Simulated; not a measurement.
The reference is TiB$_{2}$ (space group P6/mmm, No. 191; a = 3.0320 Å, c = 3.2243 Å).

The other end (x = 1) is HfB2 (space group P6/mmm, No. 191): 9.96 Å³/atom, gap zero.

Method: PBE, PAW, cutoff 420 eV, no SOC.

It is then changed as follows: a fraction x = 0.333 of the Ti sites is given to Hf, ordered in a cell of 9 atoms (starting symmetry P6/mmm) and fully relaxed.

Tabulated Pauling electronegativity and covalent radius: Ti 1.54, 1.60 Å; Hf 1.30, 1.75 Å.

Starting cell:

```
HfTi2B6
1.0
    0.00000     0.00000    -3.28197
   -4.62926    -2.67270     0.00000
    0.00000     5.34541     0.00000
Ti Hf B
2 1 6
Direct
  0.00000   0.00000   0.00000
  0.00000   0.33333   0.66667
  0.00000   0.66667   0.33333
  0.50000   0.00000   0.33333
  0.50000   0.33333   0.00000
  0.50000   0.66667   0.66667
  0.50000   0.66667   0.00000
  0.50000   0.00000   0.66667
  0.50000   0.33333   0.33333
```

Problem. Estimate the effect on the deviation of the volume from the linear and mixing energy.

Solution. The deviation of the volume from the linear (Vegard-type) interpolation amounts to +0.5 %; the mixing energy comes out as +0.02 eV/atom (to 0.01 eV only: unlike meshes or grids).

Each cell is one ordered arrangement of few atoms, which overstates ordering effects compared with a random alloy. Stability against distortions was not tested. All final runs are without spin polarisation.
